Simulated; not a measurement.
The parent structure is GaAs in the zinc blende structure (space group F-43m, No. 216; a = 5.7456 Å).

(Cell as relaxed with PBE.)

Levels (PAW): PBE (420 eV, no spin-orbit coupling); r2SCAN (500 eV, no spin-orbit coupling).

Each level relaxes its own structure.

```json
[
 {"base": "volume per atom", "PBE": "23.71 Å³", "r2SCAN": "22.75 Å³"},
 {"base": "lattice parameter a", "PBE": "5.746 Å", "r2SCAN": "5.667 Å"},
 {"base": "band gap", "PBE": "0.16 eV", "r2SCAN": "0.96 eV"}
]
```

It is then changed as follows: every Ga is replaced by Al; the structure is relaxed again.

```json
[
 {"quantity": "lattice parameter a", "PBE": "5.728 Å", "r2SCAN": "[?]"},
 {"quantity": "band gap", "PBE": "1.50 eV", "r2SCAN": "[?]"},
 {"quantity": "electron mass", "PBE": "0.90 mₑ along k, 0.24 mₑ across (at X)", "r2SCAN": "[?]"}
]
```

**Question.** What does r2SCAN give?

**Answer.** 
- lattice parameter a, r2SCAN: 5.678 Å
- band gap, r2SCAN: 1.82 eV
- electron mass, r2SCAN: 0.82 mₑ along k, 0.24 mₑ across (at X)

PBE's lattice parameter a lies 0.0505 Å above r2SCAN's (0.9 %); PBE's band gap lies 0.310 eV below r2SCAN's. Neither level is exact; r2SCAN is the comparison here, not a measurement.

Effective masses come from finite differences of ±0.01 Å⁻¹. Along k means along the line from Γ to the band edge. No phonon test of stability was made. The zero or small gap of GaAs can change with the level of theory.
